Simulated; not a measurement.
Surface energy of the (320) surface of fcc Ir in its 1x1 cell, outermost plane spacing 0.54 Å in the ideal cut, worked from total energies, which count from the potentials' own zero.

Computed with PBE (plane waves to 420 eV, PAW).

Slab: 20 atoms, 10.2 Å thick at the start (thin: gaps and levels are the slab's own); k 10x6x1, smearing 0.1 eV, dipole-corrected; all atoms relaxed; held to the part of the start's symmetry that mesh and held atoms allow; no spin, no spin-orbit, no U.

```csv
quantity,value
"slab, Ir20",-238696.1105 eV
"bulk cell, Ir, on the slab's in-plane mesh",-11935.3081 eV
area of one face,27.014 Å²
```

**Question.** What surface energy follows, as the mean over the slab's two faces?

**Answer.** the slab holds N = 20 bulk cells, so E(slab) − N·E(bulk) = 10.051 eV. Divided by 2A = 54.03 Å² this is 186.0 meV/Å², and with 1 eV/Å² = 16.02 J/m², γ = 2.98 J/m².
